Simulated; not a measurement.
A user runs the unnamed code on CdSe (P6_3mc, 8 atoms in the cell) and asks whether the run is sound. The aim is a self-consistent single point with DFT, LDA (PW92), plane waves, default PAW files made with PBE.

Input as run:

Unnamed-code input:
```yaml
# CdSe
crystal:
  lattice:
    - [4.335222, 0.000000, 0.000000]
    - [-2.167611, 3.754412, 0.000000]
    - [0.000000, 0.000000, 14.192405]
  atoms:
    - { symbol: Cd, position: [0.000000, 0.000000, 0.000000] }
    - { symbol: Cd, position: [0.000000, 0.000000, 0.500000] }
    - { symbol: Cd, position: [0.666667, 0.333333, 0.750180] }
    - { symbol: Cd, position: [0.333333, 0.666667, 0.250180] }
    - { symbol: Se, position: [0.000000, 0.000000, 0.812160] }
    - { symbol: Se, position: [0.000000, 0.000000, 0.312160] }
    - { symbol: Se, position: [0.666667, 0.333333, 0.563290] }
    - { symbol: Se, position: [0.333333, 0.666667, 0.063290] }
total_charge: -1.0
kpoints:
  mp_grid:
    grid: [9, 9, 3]
hamiltonian:
  xc: lda
  pseudopotentials:
    kind: paw
scf:
  occupations:
    method: cold
    width: 0.0073 Ry
output:
  forces: true
  eigenvalues: true
  stress: true
```

Output (repeated stretches shortened):

```
   [... lines left out ...]
Pseudopotentials: kind: paw
Pseudopotential: Cd, paw, valence charge 20
Pseudopotential: Se, paw, valence charge 16
Crystal: 8 atoms, lattice volume = 230.999 Å³
Basis set: ecut = 420 eV, 4529 PW (Γ)
Bands: 87, of which v1, the nominal top of the filled ones, is band 73 counted from 1 (72 counted from 0)
Symmetry: 12 space group operations
Space group: P63mc (ITA 186), of the structure as read, at distance tolerance 6.1e-5 Å
k-points: 24 of 243 (time reversal used)
PAW frozen core: Cd, regenerated for the run's functional, and the local potential with it
PAW frozen core: Se, regenerated for the run's functional, and the local potential with it
Initial density: superposition of atomic densities (neutral atoms scaled as one to the charged cell's electrons …
Initial wavefunctions: pseudopotential atomic-orbital guess
Eigensolver: davidson
Functional: x = slater, c = lda
SCF iter   1: F=—  HF=-54001.208957 eV  |F-HF|=—  |Δ(HF+E_count)|=         —  Δρ=3.99e-2  dr2=3.36e0  ethr=1.77e-3  ⟨swp⟩=5.8  Hψ=7264  notcnv=0  defer=27
all-band conjugate gradients solve this SCF's bands
preconditioner: auto → LDOS
SCF iter   2: F=—  HF=-54001.675842 eV  |F-HF|=—  |Δ(HF+E_count)|=   4.67e-1  S|Δr|=    0.00e0  Δρ=5.30e-2  dr2=4.52e0  ethr=1.77e-3  ⟨swp⟩=3.0  Hψ=4469  notcnv=0  defer=185
   [... lines left out ...]
SCF iter   6: F=—  HF=-53999.926371 eV  |F-HF|=—  |Δ(HF+E_count)|=   3.68e-5  S|Δr|=    0.00e0  Δρ=9.61e-5  dr2=2.13e-5  ethr=1.03e-7  ⟨swp⟩=2.0  Hψ=3541  notcnv=0  defer=184
SCF iter   7: F=—  HF=-53999.926606 eV  |F-HF|=—  |Δ(HF+E_count)|=   2.35e-4  S|Δr|=    0.00e0  Δρ=2.30e-5  dr2=1.16e-6  ethr=1.47e-8  ⟨swp⟩=2.0  Hψ=3639  notcnv=0  defer=184
SCF iter   8: F=-53999.926606 eV  HF=-53999.926606 eV  |F-HF|=5.52e-9  |Δ(HF+E_count)|=   3.87e-7  S|Δr|=    0.00e0  Δρ=4.68e-6  dr2=3.74e-8  ethr=6.90e-11  ⟨swp⟩=10.0  Hψ=10339  notcnv=0
SCF 1 converged in 8 iterations: F = -53999.926606 eV  dr2 = 3.74e-8
Stability not checked (fill_not_monotonic)
Free energy (F): -53999.926606 eV
Internal energy: -53999.921639 eV  (E = F + TS)
E sigma→0 (E₀):  -53999.924950 eV
Entropy (-TS):   -0.004966 eV (-0.621 meV/atom)
Fermi energy:    9.296076 eV
--- Forces (eV/Å), atoms counted from 1 ---
  atom   1  Cd    -0.00000000    -0.00000000    -0.03091716
  atom   2  Cd    -0.00000000     0.00000000    -0.03091716
  atom   3  Cd    -0.00000000     0.00000000     0.03093962
   [... lines left out ...]
  atom   8  Se     0.00000000     0.00000000    -0.12262746
--- Stress (GPa, compression-positive) ---
       -0.968392       0.000000       0.000000
       -0.000000      -0.968392      -0.000000
        0.000000      -0.000000      -0.859158
  P = ⅓ Tr σ = -0.9320 GPa (-9.320 kbar)
  The stress holds the Pulay correction. Without it, at fixed plane waves, as pw.x and ABINIT print it: P = -0.9561 GPa
```

Can these results be used? Check the input.

The run is not sound. The fault is an unintended net charge. A charged periodic cell changes the electron count and is neutralised by a uniform background, so energy, forces and pressure belong to another system. To fix it, remove the charge. The run converged in 8 iterations without an error; against the sound input the pressure goes from -3.15 to -0.93 GPa and the largest force goes from 0.085 to 0.123 eV/Å.

The sound input it was made from differs as follows (other fixes are possible):
```diff
-total_charge: -1.0
```

With that input, the run converged in 10 iterations: free energy E − TS (on the zero of these files) -54008.7954 eV; top of the valence band (on the code's own zero) 6.79 eV; gap on the k-point mesh 0.30 eV; pressure -3.15 GPa; largest force (vector length) 0.085 eV/Å (DFT, LDA (PW92), plane waves, default PAW files made with PBE).

On the sound input: the starting cell was generated: these elements placed on a structure prototype, without a prior relaxation; it need not be a known phase or ordering of this composition. Its lattice was rescaled by a random factor within 2.5 % of one. With a pressure of about -3 GPa the cell is away from its equilibrium volume at this level. The unnamed code's pressure includes its estimate of the finite-basis (Pulay) stress.
